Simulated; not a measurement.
Start of a relaxation of (PbTiO3)3/(SrHfO3)2 cubic perovskite (001) superlattice on SrHfO3 (PbTiO3 and SrHfO3 held in this type, which need not be the stable form; untilted, as the cell's symmetry holds it, where a distortion can lie lower):

```yaml
crystal:
  lattice:
    - [4.15038, 0.00000, 0.00000]
    - [0.00000, 4.15038, 0.00000]
    - [0.00000, 0.00000, 19.88271]
  atoms:
    - { symbol: Pb, position: [0.00000, 0.00000, 0.00000] }
    - { symbol: O, position: [0.50000, 0.50000, 0.00000] }
    - { symbol: Ti, position: [0.50000, 0.50000, 0.09709] }
    - { symbol: O, position: [0.50000, 0.00000, 0.09709] }
    - { symbol: O, position: [0.00000, 0.50000, 0.09709] }
    - { symbol: Pb, position: [0.00000, 0.00000, 0.19417] }
    - { symbol: O, position: [0.50000, 0.50000, 0.19417] }
    - { symbol: Ti, position: [0.50000, 0.50000, 0.29126] }
    - { symbol: O, position: [0.50000, 0.00000, 0.29126] }
    - { symbol: O, position: [0.00000, 0.50000, 0.29126] }
    - { symbol: Pb, position: [0.00000, 0.00000, 0.38834] }
    - { symbol: O, position: [0.50000, 0.50000, 0.38834] }
    - { symbol: Ti, position: [0.50000, 0.50000, 0.48543] }
    - { symbol: O, position: [0.50000, 0.00000, 0.48543] }
    - { symbol: O, position: [0.00000, 0.50000, 0.48543] }
    - { symbol: Sr, position: [0.00000, 0.00000, 0.58616] }
    - { symbol: O, position: [0.50000, 0.50000, 0.58616] }
    - { symbol: Hf, position: [0.50000, 0.50000, 0.69053] }
    - { symbol: O, position: [0.50000, 0.00000, 0.69053] }
    - { symbol: O, position: [0.00000, 0.50000, 0.69053] }
    - { symbol: Sr, position: [0.00000, 0.00000, 0.79490] }
    - { symbol: O, position: [0.50000, 0.50000, 0.79490] }
    - { symbol: Hf, position: [0.50000, 0.50000, 0.89927] }
    - { symbol: O, position: [0.50000, 0.00000, 0.89927] }
    - { symbol: O, position: [0.00000, 0.50000, 0.89927] }
```

Calculation: PBE (plane waves to 420 eV, PAW). Spin–orbit coupling is left out; the runs are not spin-polarised. Its k-point mesh 6×6×2, Fermi–Dirac width 0.01 eV.

Held fixed: cell quantities a, b, angles; free forces relaxed under 0.02 eV/Å.

What does it relax into, and how much energy is released?

The energy falls by 0.417 eV, and the end has space group P4mm, which the start had and the run cannot lower.

```yaml
crystal:
  lattice:
    - [4.15038, 0.00000, 0.00000]
    - [0.00000, 4.15038, 0.00000]
    - [0.00000, 0.00000, 20.06842]
  atoms:
    - { symbol: Pb, position: [0.00000, 0.00000, 0.01820] }
    - { symbol: O, position: [0.50000, 0.50000, 0.00119] }
    - { symbol: Ti, position: [0.50000, 0.50000, 0.10095] }
    - { symbol: O, position: [0.50000, 0.00000, 0.09536] }
    - { symbol: O, position: [0.00000, 0.50000, 0.09536] }
    - { symbol: Pb, position: [0.00000, 0.00000, 0.20858] }
    - { symbol: O, position: [0.50000, 0.50000, 0.19336] }
    - { symbol: Ti, position: [0.50000, 0.50000, 0.29512] }
    - { symbol: O, position: [0.50000, 0.00000, 0.28865] }
    - { symbol: O, position: [0.00000, 0.50000, 0.28865] }
    - { symbol: Pb, position: [0.00000, 0.00000, 0.40047] }
    - { symbol: O, position: [0.50000, 0.50000, 0.38643] }
    - { symbol: Ti, position: [0.50000, 0.50000, 0.48968] }
    - { symbol: O, position: [0.50000, 0.00000, 0.48392] }
    - { symbol: O, position: [0.00000, 0.50000, 0.48392] }
    - { symbol: Sr, position: [0.00000, 0.00000, 0.59257] }
    - { symbol: O, position: [0.50000, 0.50000, 0.57907] }
    - { symbol: Hf, position: [0.50000, 0.50000, 0.69077] }
    - { symbol: O, position: [0.50000, 0.00000, 0.67780] }
    - { symbol: O, position: [0.00000, 0.50000, 0.67780] }
    - { symbol: Sr, position: [0.00000, 0.00000, 0.80704] }
    - { symbol: O, position: [0.50000, 0.50000, 0.78944] }
    - { symbol: Hf, position: [0.50000, 0.50000, 0.89979] }
    - { symbol: O, position: [0.50000, 0.00000, 0.88686] }
    - { symbol: O, position: [0.00000, 0.50000, 0.88686] }
```
